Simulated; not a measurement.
**Effect of biaxial strain −3.36 %, plane normal [001], relaxed out of plane on Zr2Ni**

Consider Zr$_{2}$Ni (space group I4/mcm, No. 140; a = 6.4226 Å, c = 5.1460 Å; non-magnetic). Axes: x, y, z lie along a, b, c of the conventional cell.

One thing is altered: compressive biaxial strain of 3.36 % in the plane normal to [001], as in epitaxy on a mismatched substrate; the out-of-plane cell vector and the atoms relax.

Level of theory: PBEsol, without spin-orbit coupling. Γ-centred 12×12×12 mesh, Fermi–Dirac width 0.05 eV.

```csv
quantity,base,changed,shift
space group,I4/mcm (No. 140),I4/mcm (No. 140),–
shortest interatomic distance,257.3 pm,268.0 pm,+10.7 pm
energy relative to the base (free energy F),0 meV/atom,+27 meV/atom,+27 meV/atom
"pressure (mean of the normal stresses, compression positive)",0.0 GPa,4.8 GPa,+4.8 GPa
band gap,zero,zero,–
out-of-plane strain (rough),–,+4.17 %,–
```

Final structure (turned so that z lies along the plane normal):

```yaml
crystal:
  lattice:
    - [6.20681, 0.00000, 0.00000]
    - [0.00000, 6.20681, 0.00000]
    - [3.10340, -3.10340, 2.68030]
  atoms:
    - { symbol: Zr, position: [0.16405, 0.33595, 0.00000] }
    - { symbol: Zr, position: [0.83595, 0.66405, 0.00000] }
    - { symbol: Zr, position: [0.66405, 0.16405, 0.00000] }
    - { symbol: Zr, position: [0.33595, 0.83595, 0.00000] }
    - { symbol: Ni, position: [0.25000, 0.75000, 0.50000] }
    - { symbol: Ni, position: [0.75000, 0.25000, 0.50000] }
```

Cost of the whole job for the changed cell (relaxation, final SCF and bands): roughly 7 core-minutes.

Without a gap, meshes like the base's 12×12×12 leave anisotropic stresses uncertain by several tenths of a GPa, and small strain energies with them. Whether these cells are dynamically stable was not tested. Starting moments died away, wholly or in part, for the base; another magnetic solution may exist. All final runs are without spin polarisation.
